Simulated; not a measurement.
bcc Nb (1 1 0) on litharge SnO (0 0 1) (film strained to the substrate, started from cuts of the bulks and a machine-learned relaxation; slabs O20Sn30 and Nb40, which can lie off the formulas)

A periodic stack without vacuum, bcc Nb (1 1 0) on litharge SnO (0 0 1) (film strained to the substrate, started from cuts of the bulks and a machine-learned relaxation; slabs O20Sn30 and Nb40, which can lie off the formulas): substrate slab O20Sn30, film Nb40, surface cells [[-2, 3], [-1, -1]] and [[5, 5], [-3, -1]], film strained by -3.4 and -0.1 %, outermost planes Sn/Sn and Nb/Nb as cut, which need not be the usual terminations and can put a slab off its formula.

The start was prepared with a machine-learned potential, and the result is one local minimum, with the in-plane cell held and forces under 0.04 eV/Å; the film can end far from its bulk form.

Computed with PBE (plane waves to 420 eV, PAW). Spin–orbit coupling is left out; the runs are not spin-polarised. Its k-point mesh 2×5×1, Fermi–Dirac width 0.05 eV.

- interface area: 74.8 Å²
- period: 24.90 Å
- heights between the nearest atoms of the two slabs at the two interfaces: 2.27 and 2.24 Å
- Nb–Sn contacts across the interfaces within 1.22 times the sum of covalent radii: 39, mean 3.10 Å

```
CELL_PARAMETERS angstrom
     13.94624    -0.00017    -0.05738
     -1.07289     5.36384    -0.03684
     -0.81846    -2.42700    24.91925
ATOMIC_POSITIONS crystal
  O  0.60980 0.37269 0.21078
  O  0.80805 0.99681 0.20657
  O  0.20876 0.16474 0.20709
  O  0.40932 0.74874 0.20632
  O  0.00865 0.58059 0.20329
  O  0.60872 0.87120 0.20398
  O  0.80949 0.49690 0.20638
  O  0.20917 0.66580 0.20966
  O  0.40807 0.24777 0.20729
  O  0.00887 0.08189 0.20644
  Sn 0.50406 0.53350 0.15944
  Sn 0.70367 0.16309 0.16020
  Sn 0.10621 0.35031 0.15898
  Sn 0.30260 0.93519 0.15997
  Sn 0.90369 0.76543 0.15755
  Sn 0.66408 0.77737 0.04299
  Sn 0.93891 0.26559 0.04648
  Sn 0.32125 0.30239 0.04867
  Sn 0.44732 0.85329 0.04723
  Sn 0.06691 0.83083 0.04744
  O  0.62907 0.48019 0.40865
  O  0.82957 0.07735 0.40760
  O  0.23013 0.26924 0.41323
  O  0.43121 0.88614 0.41153
  O  0.02852 0.65856 0.40995
  O  0.62935 0.98190 0.40906
  O  0.82926 0.57656 0.40887
  O  0.22990 0.76704 0.40882
  O  0.43020 0.38429 0.41090
  O  0.02958 0.16098 0.41139
  Sn 0.52326 0.65819 0.36362
  Sn 0.72452 0.25579 0.36201
  Sn 0.12640 0.44108 0.36450
  Sn 0.32377 0.05315 0.36487
  Sn 0.92624 0.84900 0.36293
  Sn 0.71429 0.70843 0.25288
  Sn 0.91470 0.31135 0.25161
  Sn 0.31425 0.48168 0.25360
  Sn 0.51328 0.08072 0.25304
  Sn 0.11200 0.89396 0.25270
  Sn 0.56302 0.81649 0.56279
  Sn 0.70242 0.37436 0.56190
  Sn 0.05613 0.36623 0.56853
  Sn 0.43135 0.27076 0.56733
  Sn 0.93021 0.82196 0.56781
  Sn 0.73497 0.80101 0.45720
  Sn 0.93212 0.39263 0.45520
  Sn 0.33519 0.60134 0.45939
  Sn 0.53685 0.20544 0.45545
  Sn 0.13407 0.98603 0.45864
  Nb 0.51304 0.10184 0.66220
  Nb 0.40902 0.61580 0.66333
  Nb 0.71138 0.10521 0.66003
  Nb 0.60852 0.58984 0.65972
  Nb 0.91377 0.16371 0.66306
  Nb 0.81166 0.63706 0.66047
  Nb 0.11242 0.12954 0.66420
  Nb 0.01389 0.65046 0.66519
  Nb 0.31114 0.12010 0.66395
  Nb 0.21179 0.62379 0.66407
  Nb 0.37194 0.92030 0.75859
  Nb 0.27190 0.42326 0.75899
  Nb 0.57212 0.90807 0.75742
  Nb 0.47116 0.41200 0.75700
  Nb 0.77159 0.91697 0.75649
  Nb 0.67220 0.41472 0.75645
  Nb 0.96980 0.93004 0.75835
  Nb 0.87097 0.42210 0.75727
  Nb 0.17254 0.92956 0.75954
  Nb 0.07273 0.43054 0.75893
  Nb 0.23114 0.72451 0.85575
  Nb 0.13287 0.22166 0.85577
  Nb 0.43230 0.71898 0.85446
  Nb 0.33137 0.22808 0.85585
  Nb 0.63165 0.71081 0.85459
  Nb 0.53143 0.21652 0.85390
  Nb 0.83196 0.71173 0.85310
  Nb 0.73280 0.20669 0.85326
  Nb 0.03293 0.71441 0.85526
  Nb 0.93228 0.21468 0.85465
  Nb 0.09121 0.49367 0.95217
  Nb 0.99162 0.99905 0.94795
  Nb 0.29385 0.54503 0.95158
  Nb 0.19148 0.01769 0.95316
  Nb 0.49378 0.51810 0.95177
  Nb 0.39012 0.03835 0.94875
  Nb 0.69345 0.48931 0.94495
  Nb 0.59015 0.00879 0.94979
  Nb 0.89552 0.51056 0.95031
  Nb 0.79163 0.00333 0.95175
```
